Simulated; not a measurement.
Start of a relaxation of Pd (face-centred cubic start, 20-atom cell):

```
CELL_PARAMETERS angstrom
     -3.91730     1.95865    -5.87595
      3.91730     5.87595     1.95865
      3.91730     1.95865    -5.87595
ATOMIC_POSITIONS crystal
  Pd 0.80000 0.20000 0.60000
  Pd 0.75000 0.50000 0.75000
  Pd 0.70000 0.80000 0.90000
  Pd 0.50000 0.00000 0.50000
  Pd 0.45000 0.30000 0.65000
  Pd 0.40000 0.60000 0.80000
  Pd 0.35000 0.90000 0.95000
  Pd 0.15000 0.10000 0.55000
  Pd 0.10000 0.40000 0.70000
  Pd 0.05000 0.70000 0.85000
  Pd 0.95000 0.30000 0.15000
  Pd 0.90000 0.60000 0.30000
  Pd 0.85000 0.90000 0.45000
  Pd 0.65000 0.10000 0.05000
  Pd 0.60000 0.40000 0.20000
  Pd 0.55000 0.70000 0.35000
  Pd 0.30000 0.20000 0.10000
  Pd 0.25000 0.50000 0.25000
  Pd 0.20000 0.80000 0.40000
  Pd 0.00000 0.00000 0.00000
```

Calculation: PBE (plane waves to 420 eV, PAW). Scalar-relativistic, without spin–orbit coupling. Its k-point mesh 6×6×6, Fermi–Dirac width 0.05 eV.

Held fixed: nothing of the cell; free forces relaxed under 0.03 eV/Å.

Question: What does it relax into, and how much energy is released?

Answer: The energy falls by 0.064 eV, and the end is still face-centred cubic (Fm-3m), with a slightly larger cell. The tiny tetragonal strain in the final cell is numerical noise.

```
CELL_PARAMETERS angstrom
     -3.94224     1.97173    -5.91518
      3.94224     5.91518     1.97173
      3.94224     1.97173    -5.91518
ATOMIC_POSITIONS crystal
  Pd 0.80000 0.20000 0.60000
  Pd 0.75000 0.50000 0.75000
  Pd 0.70000 0.80000 0.90000
  Pd 0.50000 0.00000 0.50000
  Pd 0.45000 0.30000 0.65000
  Pd 0.40000 0.60000 0.80000
  Pd 0.35000 0.90000 0.95000
  Pd 0.15000 0.10000 0.55000
  Pd 0.10000 0.40000 0.70000
  Pd 0.05000 0.70000 0.85000
  Pd 0.95000 0.30000 0.15000
  Pd 0.90000 0.60000 0.30000
  Pd 0.85000 0.90000 0.45000
  Pd 0.65000 0.10000 0.05000
  Pd 0.60000 0.40000 0.20000
  Pd 0.55000 0.70000 0.35000
  Pd 0.30000 0.20000 0.10000
  Pd 0.25000 0.50000 0.25000
  Pd 0.20000 0.80000 0.40000
  Pd 0.00000 0.00000 0.00000
```
